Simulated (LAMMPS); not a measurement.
System: a symmetric tilt boundary about [111] in Ag (fcc), boundary plane (5-72) of one grain on (7-5-2) of the other.

All values are model results, not measurements: classical force field (static), pair style eam, the elements' _u3.eam files (universal-3 set of Foiles, Baskes and Daw), run in LAMMPS.

```
Property                                                                                                                             Value
-------------------------------------------------------------------------------------------------  ---------------------------------------
boundary energy (lowest found)                                                                                                  0.666 J/m²
excess volume                                                                                                                       0.40 Å
Σ                                                                                                                                       39
rotation about the axis                                                                                                            32.20 °
disorientation (full cubic symmetry)                                                                                               32.20 °
largest excess energy of an atom                                                                                                   0.27 eV
lattice constant at 0 K                                                                                                            4.090 Å
strongest segregation energy of Cu (against a site inside a grain; negative favours the boundary)                                 -0.30 eV
share of sites within 7 Å that bind Cu by over 0.05 eV                                                                                47 %
cost                                                                                               about 100 core-seconds (a rough figure)
```

Potential: the _u3.eam files of the LAMMPS distribution; the Cu file's header cites Foiles et al, Phys Rev B, 33, 7983 (1986).
